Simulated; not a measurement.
Take CaSe in the rock salt structure (space group Fm-3m, No. 225; a = 5.958 Å) as the base. Axes: x, y, z lie along the cube axes.

Computed with PBE, no spin-orbit coupling.

Strains are applied to the cell and any free atomic positions relax; under biaxial strain the out-of-plane vector relaxes too.

One change was made to it. Results:

The electron mass goes from 1.4 mₑ along k, 0.29 mₑ across (at X) to 1.4 mₑ along k, 0.30 mₑ across (at X); the valence-band top at Γ (three highest levels, from the VBM) goes from 0.00, 0.00, 0.00 eV to 0.00, -0.19, -0.19 eV; the band gap drops by 0.07 eV, from 2.08 eV to 2.01 eV.

Q: Which change produced these results?
(A) biaxial strain +2.08 %, plane normal [111], relaxed out of plane
(B) biaxial strain −0.42 %, plane normal [111], relaxed out of plane
(C) biaxial strain +0.83 %, plane normal [111], relaxed out of plane

A: A, biaxial strain +2.08 %, plane normal [111], relaxed out of plane. For comparison, the band gap in the other runs: biaxial strain +0.83 %, plane normal [111], relaxed out of plane gives 2.05 eV; biaxial strain −0.42 %, plane normal [111], relaxed out of plane gives 2.06 eV.

Masses are band curvatures over ±0.01 Å⁻¹ around the edge. Along k means along the line from Γ to the band edge. No phonon test of stability was made.
